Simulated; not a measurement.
Surface: Ru(0001), 3x3 cell, 3 layers, lowest layer fixed; cell 8.1 x 8.1 Å at 60°; about 4 Å thick over the host's atoms, 9 atoms held. Computed with PBE-D3(BJ) (plane waves to 420 eV, PAW). Sampling: 4x4x1 k points. The slab states were run without spin polarisation. A thicker slab, a larger cell or a denser mesh can move such energies by a tenth of an eV or more. Each barrier is the saddle point's height over the relaxed start (climbing-image NEB, finished by a saddle search where needed); no vibrational corrections are included. The saddle order is not shown. The ends were relaxed from one prepared geometry each.

Consider this step: the adsorbed fragment of CF2 loses a further F (ending with Ru(18)-F(a2)). It starts from the product of an earlier step (CF2 dissociates at its C-F bond, F on Ru and C on Ru (to a Ru site 2.7 Å from the first)). Bonds to break: C(a0)-F(a2). Bonds to form or keep: Ru(9)-F(a2).

Relaxed start, atoms near the reaction:

| atom | x (Å) | y (Å) | z (Å) |
|---|---|---|---|
| Ru(0) | -0.041 | 0.012 | 5.209 |
| Ru(1) | 2.695 | 1.556 | 3.088 |
| Ru(3) | 1.348 | 2.392 | 5.143 |
| Ru(6) | 6.694 | -2.350 | 5.132 |
| Ru(7) | 1.350 | -0.774 | 3.085 |
| Ru(9) | 2.743 | 0.016 | 5.212 |
| Ru(10) | 5.400 | 1.556 | 3.055 |
| Ru(12) | 4.051 | 2.332 | 5.133 |
| Ru(13) | 2.697 | -3.118 | 3.065 |
| Ru(15) | 1.348 | -2.383 | 5.231 |
| Ru(16) | 4.049 | -0.777 | 3.066 |
| Ru(18) | 5.400 | -0.021 | 5.129 |
| Ru(19) | 8.102 | 1.557 | 3.090 |
| Ru(20) | 5.400 | 0.000 | 1.000 |
| Ru(21) | 6.748 | 2.333 | 5.137 |
| Ru(22) | 5.399 | -3.118 | 3.063 |
| Ru(24) | 4.103 | -2.350 | 5.132 |
| Ru(25) | 6.750 | -0.779 | 3.065 |
| C(a0) | 1.354 | -0.751 | 6.433 |
| F(a1) | 1.346 | -3.953 | 6.831 |
| F(a2) | 1.352 | -0.790 | 7.769 |

Q: Is there a barrier, and what are it and the reaction energy?

A: Barrier 1.12 eV forward and 1.04 eV back, reaction energy +0.08 eV.

Q: How long are the bonds that change, at the top of the path?

A: 
```
pair          start (Å)  top (Å)  end (Å)
------------  ---------  -------  -------
Ru(9)-F(a2)        3.02     2.16     2.23
Ru(18)-F(a2)       4.89     3.62     2.10
C(a0)-F(a2)        1.34     1.82     3.17
```
